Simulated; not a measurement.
Model: Si(111) 1x1 surface, 6 top atoms, 3 bilayers, bottom bilayer H-capped and fixed, every top atom capped by H; cell 11.5 x 6.6 Å; one H replaced by OH; about 7 Å thick over the host's atoms, 18 atoms held. The numbers are results of PBE-D3(BJ) (plane waves to 420 eV, PAW), not measurements. k mesh 1 x 2 x 1. The slab states were run without spin polarisation. Results hold for this slab, coverage and mesh. Energies are static: no zero-point or thermal part. Each state was relaxed from one prepared geometry.

One TMA a cell is brought to Si(111):H with one OH. Relaxed result near the molecule:

```
atom    x (Å)   y (Å)   z (Å)
------  -----  ------  ------
H(15)   1.953   3.370  11.010
H(30)   3.812  -0.066  10.998
H(45)   7.664  -0.068  11.015
H(46)   9.594   3.396  11.010
O(47)   5.679   3.536  11.179
H(48)   5.493   4.454  11.462
Al(a0)  5.983   2.851  13.117
C(a1)   7.746   1.950  13.070
H(a2)   8.464   2.458  13.733
H(a3)   7.691   0.900  13.393
H(a4)   8.200   1.954  12.068
C(a5)   4.350   1.779  13.408
H(a6)   4.292   1.425  14.450
H(a7)   3.429   2.350  13.212
H(a8)   4.319   0.877  12.779
C(a9)   5.961   4.733  13.773
H(a10)  5.995   4.739  14.875
H(a11)  6.833   5.320  13.442
H(a12)  5.058   5.314  13.517
```

Problem. What is the adsorption energy against the free TMA and the slab before, and how much of it is dispersion?

Solution. -0.83 eV (negative: bound); the D3 term gives -0.50 eV of it. Bonds to the surface: O(47)-Al(a0) 2.08 Å.

Here TMA is trimethylaluminium monomer, Al(CH3)3.
